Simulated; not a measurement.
**What O on a Ga site (antisite), symmetric start does to Ga2O3**

Start from a 20-atom supercell of Ga₂O₃ in the corundum structure (space group R-3c, No. 167; a = 5.000 Å, c = 13.449 Å (hexagonal axes)) at its relaxed geometry.

It is then changed as follows: a neutral O on a Ga site (antisite), symmetric start, atoms relaxed at fixed cell.

Level of theory: Kohn–Sham DFT with the PBEsol functional, run with PAW and 420 eV plane waves, without spin-orbit coupling. Settings: 5×4×5 k-points, 0.01 eV Fermi–Dirac smearing.

```csv
quantity,base,changed,shift
pressure,0.0 GPa,6.3 GPa,+6.3 GPa
gap of the supercell,2.71 eV,0.73 eV,-1.98 eV
total moment of the cell,–,1.0 μB,–
largest displacement of a host atom from its site in the perfect cell,–,0.79 Å,–
shift of the substituted atom off its lattice site,–,0.78 Å,–
```

Final structure:

```xyz
20
Lattice="5.0003 0.0000 0.0000 0.0000 5.7739 4.4829 0.0000 -2.8869 4.4829" Properties=species:S:1:pos:R:3 pbc="T T T"
O     -0.1082     0.0541     5.5210
Ga     2.5455     4.3364     4.8137
Ga    -0.0307    -0.1561     2.1669
Ga     2.5653     1.4097     6.4384
Ga     0.0409     2.8121     4.1910
Ga     2.6179    -1.3751     4.0007
Ga     0.0620     2.7912     7.0316
Ga     2.6351     1.4696     2.5976
O      4.0383     4.2395     3.2893
O      1.6401     0.0163     3.0950
O      4.3415     1.3429     3.2380
O      1.7652     2.8084     7.9361
O      1.7656     3.0278     3.3689
O      4.2846    -1.4745     3.2785
O      0.4927    -0.9602     5.3275
O      3.5198     2.8115     5.5485
O      0.8863     1.7042     5.6306
O      3.3868     0.1064     1.0659
O      2.7664    -0.2940     5.5499
O      0.7876     4.1994     5.5685
```

Cost of the whole job for the changed cell (relaxation, final SCF and bands): roughly 60 core-minutes.

Perfect Ga₂O₃ is non-magnetic; the moment comes with the defect. The cell is small, so the values are those of an ordered compound at a high defect concentration; dilute-limit values will differ. The defect started on the lattice site and left it, ending 1.19 Å from a neighbouring O; other starts may reach other minima. The antisite O started with a moment of 0.5 μB and ends with 0.25 μB on its site; another magnetic solution may exist. Where the two band edges lie in opposite spin channels, the gap is a spin-flip gap. The defect cell is spin-polarised and ends with 1.0 μB.
